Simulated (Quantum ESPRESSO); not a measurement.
## Short convergence ladders for LaPb₃ (P4mm, 4 atoms in the cell)

```
CELL_PARAMETERS angstrom
      4.93347     0.00000     0.00000
      0.00000     4.93347     0.00000
      0.00000     0.00000     4.93347
ATOMIC_POSITIONS crystal
  La 0.00000 0.00000 0.01013
  Pb 0.00000 0.50000 0.50000
  Pb 0.50000 0.00000 0.50000
  Pb 0.50000 0.50000 0.00000
```

Base method: LDA (PZ), GBRV 1.5 ultrasoft (LDA) pseudopotentials (plane waves; Quantum ESPRESSO 7.5).

Base settings: ecutwfc = 40 Ry; ecutrho = 200 Ry; occupations = smearing; smearing = gaussian; degauss = 0.0073499 Ry; potentials = {La: la_lda_v1.uspp.F.UPF, Pb: pb_lda_v1.uspp.F.UPF}; K_POINTS = automatic 3 3 3 0 0 0; conv_thr = 1e-11 Ry; mixing_beta = 0.5.

The count of work is k-points × plane waves × bands × iterations; it is no time. Core times come from one kind of shared machine, to one figure; runs under 30 s give none.

**The plane-wave cutoff**

Moved along: ecutrho.

The second cell is the first with its lattice scaled by 0.98.

The mesh stays at the base's, so the ladder's end is converged at best in this setting alone.

Only quantities that move along the ladder and can be compared are tabulated.

```csv
ecutwfc,free energy less the last step's (meV/atom),energy of the compressed cell less the first (meV/atom),pressure (GPa),largest difference of a force vector from the last step's (eV/Å),count of work / last
14 Ry,8584.66,-115.00,-205.88,0.120,0.057
18 Ry,1153.07,-63.80,-44.10,0.009,0.082
22 Ry,100.70,-24.19,-9.00,0.000,0.12
40 Ry,8.35,-24.61,-3.65,0.000,0.33
96 Ry,0.00,-24.54,-3.66,0.000,1.0
```

Coarsest ecutwfc that holds the free energy within 5 meV/atom: not settled: the last two steps still differ by 8.3 meV/atom, over half the tolerance, so the ladder does not show it.

Coarsest ecutwfc that holds the energy of the compressed cell less the first within 0.2 meV/atom of the last step, with all finer ones: 40 Ry, at 0.33 of the last step's count of work; the step before is off by 0.36 meV/atom.

Coarsest ecutwfc that holds the pressure within 0.05 GPa of the last step, with all finer ones: 40 Ry, at 0.33 of the last step's count of work; the step before is off by 5.3 GPa.

At the lowest cutoff the pressure lies 202 GPa under the last step's, the usual sign of Pulay stress in an incomplete plane-wave basis.

**The density cutoff**

The mesh stays at the base's, so the ladder's end is converged at best in this setting alone.

Only quantities that move along the ladder and can be compared are tabulated.

```csv
ecutrho,free energy less the last step's (meV/atom),pressure (GPa),core time / last (rough)
80 Ry,-17.76,-3.01,–
160 Ry,-0.29,-3.65,0.2
200 Ry,-0.14,-3.65,0.1
640 Ry,0.00,-3.65,1
```

Coarsest ecutrho that holds the pressure within 0.2 GPa of the last step, with all finer ones: 160 Ry, at about 0.2 of the last step's time; the step before is off by 0.64 GPa.

Coarsest ecutrho that holds the free energy within 5 meV/atom of the last step, with all finer ones: 160 Ry, at about 0.2 of the last step's time; the step before is off by 18 meV/atom.

On the base run: the starting cell comes from a database of computed structures (which also holds hypothetical and non-ambient phases and stackings), without a prior relaxation at this level. Its lattice was rescaled by up to half a per cent. One atom was moved a little off its site on purpose. In the base run, with a pressure of about -4 GPa the cell is away from its equilibrium volume at this level. Without a gap this mesh is coarse (it stands for a supercell whose shortest vector is 15 Å).
